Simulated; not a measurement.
The reference is IrO$_{2}$ in the rutile structure (space group P4_2/mnm, No. 136; a = 4.5293 Å, c = 3.1798 Å). Axes: x, y, z lie along a, b, c of the conventional cell.

It is then changed as follows: strain tensor (xx, yy, zz, yz, xz, xy) = (+1.37, −0.62, +0.58, −0.68, −0.99, +0.89) %, atoms relaxed at fixed cell.

Levels (PAW): PBE (420 eV, no spin-orbit coupling); PBE+SOC (420 eV, noncollinear with spin-orbit coupling).

The geometry is relaxed with PBE.

| Quantity | Value |
|---|---|
| PBE pressure | -3.5 GPa |

Problem. Predict the pressure from PBE+SOC.

Solution. The pressure grows by 1.5 GPa to -2.0 GPa.

Single points use the geometry relaxed with PBE. The spin-orbit shifts are approximate. No phonon test of stability was made. No Hubbard U is applied, and correlation can decide whether such a compound is a metal. The runs without spin-orbit coupling are not spin-polarised.
